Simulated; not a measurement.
**CdI2, response to strain**

Base system: CdI$_{2}$ in the CdI2 type structure (space group P-3m1, No. 164; a = 4.2422 Å, c = 6.8225 Å; layered, stacked along the Cartesian z axis). Axes: x lies along a and z along c of the hexagonal cell.

Strains are applied to the cell and any free atomic positions relax; under biaxial strain the out-of-plane vector relaxes too.

Level of theory: PBE-D3(BJ), PAW, cutoff 420 eV, spin-orbit coupling left out.

Notes on the quantities. pressure: mean of the normal stresses, compression positive.

```json
[
 {"change": "base", "pressure": "0.0 kbar", "out-of-plane strain": "–"},
 {"change": "biaxial strain −3.00 %, plane normal [001], relaxed out of plane", "pressure": "11.5 kbar", "out-of-plane strain": "+2.32 %"},
 {"change": "biaxial strain −2.50 %, plane normal [001], relaxed out of plane", "pressure": "9.3 kbar", "out-of-plane strain": "+1.95 %"},
 {"change": "biaxial strain −1.50 %, plane normal [001], relaxed out of plane", "pressure": "5.4 kbar", "out-of-plane strain": "+1.19 %"},
 {"change": "biaxial strain −1.00 %, plane normal [001], relaxed out of plane", "pressure": "3.5 kbar", "out-of-plane strain": "+0.81 %"},
 {"change": "biaxial strain +0.50 %, plane normal [001], relaxed out of plane", "pressure": "-1.7 kbar", "out-of-plane strain": "-0.37 %"},
 {"change": "biaxial strain +1.00 %, plane normal [001], relaxed out of plane", "pressure": "(withheld)", "out-of-plane strain": "-0.80 %"},
 {"change": "biaxial strain +1.50 %, plane normal [001], relaxed out of plane", "pressure": "(withheld)", "out-of-plane strain": "-1.22 %"},
 {"change": "biaxial strain +2.00 %, plane normal [001], relaxed out of plane", "pressure": "-6.2 kbar", "out-of-plane strain": "-1.64 %"},
 {"change": "biaxial strain +3.00 %, plane normal [001], relaxed out of plane", "pressure": "-9.1 kbar", "out-of-plane strain": "-2.46 %"}
]
```

Question: Fill in the withheld entries from the trend.

Answer: 
- biaxial strain +1.00 %, plane normal [001], relaxed out of plane, pressure: -3.2 kbar
- biaxial strain +1.50 %, plane normal [001], relaxed out of plane, pressure: -4.8 kbar

Stability against distortions was not tested.
